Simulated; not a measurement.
Worked example: zone-centre phonon calculation of SrHfO3 (Pm-3m, 5 atoms in the cell).

Level of theory: LDA (PW92), default PAW files made with PBE (plane waves).

```
CELL_PARAMETERS angstrom
      4.12050     0.00000     0.00000
      0.00000     4.12050     0.00000
      0.00000     0.00000     4.12050
ATOMIC_POSITIONS crystal
  Sr 0.50000 0.50000 0.50000
  Hf 0.00000 0.00000 0.00000
  O  0.00000 0.50000 0.00000
  O  0.50000 0.00000 0.00000
  O  0.00000 0.00000 0.50000
```

Reference input (self-consistent single point, DFT, LDA (PW92), plane waves, default PAW files made with PBE): basis.ecutwfc = 420 eV; kpoints.mp_grid.grid = 6 6 6; hamiltonian.xc = lda; hamiltonian.pseudopotentials = {kind: paw} (the program's default PAW files); scf.occupations.method = fermi_dirac; scf.occupations.width = 0.02 eV. This run's input differs from it in these lines:

Input:
```diff
@@ -20,7 +20,8 @@
 scf:
-  occupations: { method: fermi_dirac, width: 0.02 }
-output:
-  forces: true
-  eigenvalues: true
-  stress: true
+  occupations: { method: fixed }
+  convergence: { dr2_threshold: 1.0e-07 eV }
+phonons:
+  method: dfpt
+  dielectric: true
+  rigid_motions: translations
```

Output (repeated stretches shortened):

```
SCF iter   1: F=—  HF=-20596.517675 eV  |F-HF|=—  |Δ(HF+E_count)|=         —  Δρ=1.84e-2  dr2=2.20e-1  ethr=1.77e-3  ⟨swp⟩=5.2  Hψ=9781  notcnv=0  defer=221
all-band conjugate gradients solve this SCF's bands
preconditioner: auto → Resta (q_TF=auto, 2.613 Å⁻¹)
SCF iter   2: F=—  HF=-20596.466319 eV  |F-HF|=—  |Δ(HF+E_count)|=   5.14e-2  Δρ=5.34e-3  dr2=6.70e-3  ethr=4.08e-4  ⟨swp⟩=2.1  Hψ=4552  notcnv=0  defer=289
   [... lines left out ...]
SCF iter   4: F=—  HF=-20596.464168 eV  |F-HF|=—  |Δ(HF+E_count)|=   3.30e-4  Δρ=7.03e-4  dr2=2.16e-4  ethr=3.48e-6  ⟨swp⟩=2.0  Hψ=3912  notcnv=0  defer=308
SCF iter   5: F=—  HF=-20596.463972 eV  |F-HF|=—  |Δ(HF+E_count)|=   1.97e-4  Δρ=1.63e-4  dr2=1.18e-5  ethr=4.00e-7  ⟨swp⟩=2.2  Hψ=4336  notcnv=0  defer=229
SCF iter   6: F=—  HF=-20596.463975 eV  |F-HF|=—  |Δ(HF+E_count)|=   3.28e-6  Δρ=4.42e-5  dr2=1.64e-6  ethr=2.18e-8  ⟨swp⟩=2.0  Hψ=4498  notcnv=0  defer=176
SCF iter   7: F=-20596.463975 eV  HF=-20596.463975 eV  |F-HF|=7.62e-8  |Δ(HF+E_count)|=   1.91e-7  Δρ=8.32e-6  dr2=9.24e-8  ethr=1.85e-10  ⟨swp⟩=16.3  Hψ=24235  notcnv=0
SCF 1 converged in 7 iterations: F = -20596.463975 eV  dr2 = 9.24e-8
DFPT response loops at Γ: preconditioner auto → none (the input reference at scf.mixing.eps_inf says where Resta's filter doesn't serve); β = 0.50 …
── the response to a field inside a basis, on 6×6×6 k-points: an SCF that follows is theirs, and a resumed run solves both again ──
Crystal: 5 atoms, lattice volume = 69.960 Å³
Bands: 28, of which v1, the nominal top of the filled ones, is band 27 counted from 1 (26 counted from 0)
k-points: 10 of 216
Initial density: handed on by an earlier stage of this run
Initial wavefunctions: pseudopotential atomic-orbital guess (no wavefunctions were taken with the density)
Eigensolver: Dense (10 Hₖ)
   [... lines left out ...]
Free energy (F): -20596.463975 eV
Fermi energy:    10.516320 eV
   [... lines left out ...]
        726.31      1            39.6135
  optical modes at Γ + LO–TO along q̂ = [0.0000, 0.0000, 1.0000]:
      ω (cm⁻¹)  modes    IR ((D/Å)²/amu)
        -77.68      2            27.2667
        103.31      1             0.2817
        125.25      3             0.0000
        180.25      2            26.2739
        349.52      1             7.1593
        560.09      2            40.5684
        726.31      1            39.6135
```

The run's two self-consistent cycles took 12 iterations in all.

Summary of the result:
```
Item                                                                                                                                                    Value
----------------------------------------------------------------------------------------  -------------------------------------------------------------------
Free energy E − TS (on the zero of these files)                                                                                                -20596.4640 eV
Top of the valence band (on the code's own zero)                                                                                                     10.52 eV
Gap on the k-point mesh                                                                                                                               3.63 eV
Zone-centre frequencies (cm⁻¹; negative means imaginary)                                  -78, -78, -78, 0, 0, 0, 125, 125, 125, 180, 180, 180, 560, 560, 560
ε∞ at this k-point mesh, which may be far from converged in small-gap cells (xx, yy, zz)                                                     4.48, 4.48, 4.48
Born charges at this mesh (mean of the diagonal, e)                                                               Sr 2.58, Hf 5.78, O -2.79, O -2.79, O -2.79
```

The starting cell comes from a database of computed structures (which also holds hypothetical and non-ambient phases and stackings), without a prior relaxation at this level. Its lattice was rescaled by up to half a per cent. At this level the cell is stretched (pressure about -6.5 GPa), which softens the polar modes of a perovskite, so the imaginary mode at the zone centre belongs to this volume and needn't remain at the relaxed one. The cubic phase is the high-temperature form of SrHfO3. Spin-orbit coupling is off. The frequencies listed for the zone centre hold no LO-TO term.

Cost on one core of a shared machine: roughly 3 min.
